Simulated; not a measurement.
Rutile ZnF2

Method: PBEsol (plane waves, PAW).

Numerical settings: plane-wave cutoff 500 eV, 6×6×1 k mesh (along the axes of the cell as run), gaussian smearing 0.02 eV, scalar-relativistic PAW data made under PBE.

Cell: relaxed at this level.

| Quantity | Result |
|---|---|
| surface energy of the (101) face | 0.57 J/m² |
| ionisation potential of the slab | 7.93 eV |

The slab of 36 atoms is relaxed and unreconstructed.

It cost around 40 core-minutes (rough) of CPU time.
